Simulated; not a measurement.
Given:

```xyz
4
Lattice="3.9656 0.0000 0.0000 -1.9828 3.4343 0.0000 0.0000 0.0000 6.5390" Properties=species:S:1:pos:R:3 pbc="T T T"
Ga     0.0000     2.2896     0.0039
Ga     1.9828     1.1448     3.2734
As     0.0000     2.2896     2.4482
As     1.9828     1.1448     5.7177
```

These are r2SCAN with spin-orbit coupling, rigid bands (plane waves, PAW) values and carry that method's errors. Condition of this run: hydrostatic pressure of 1.2 GPa (compression positive) (the target of the relaxation). How the cell was made: cell and atoms relaxed with PBEsol, then loaded as said.

Problem. What conductivity effective mass do dilute holes have at 300 K?

Solution. 0.31 (x), 0.31 (y), 0.87 (z) mₑ.

Problem. Predict the electron conductivity mass (n e² τ/σ) at 300 K, by direction if it differs.

Solution. 0.105 (x), 0.105 (y), 0.37 (z) mₑ.

Problem. And the band gap?

Solution. 1.03 eV at this level; semilocal functionals usually fall short of the measured gap.

Rigid bands, one relaxation time for all states, no polarons. Geometry: cell and atoms relaxed with PBEsol.

GaAs under load (space group P6_3mc) is not the form stable at room temperature and pressure; it is a metastable, high-pressure, high- or low-temperature or hypothetical form.
